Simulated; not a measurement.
System: fluorite LaH2. Method: r²SCAN-D4 (plane waves, PAW).

Numerical settings: plane-wave cutoff 500 eV, 12×12×12 k mesh, Fermi–Dirac smearing 0.05 eV, scalar-relativistic PAW data made under PBE.

Computed at the level's own relaxed cell.

Give the computed equilibrium volume per atom and lattice parameter a.


equilibrium volume per atom: 14.92 Å³/atom
lattice parameter a: 5.637 Å

The run finds no gap.

Note: the relaxation could not lower the start's symmetry, so the cell can be a saddle point above a distorted one.

Spin–orbit coupling is not included.

The computed numbers hold no vibrational or temperature effects.
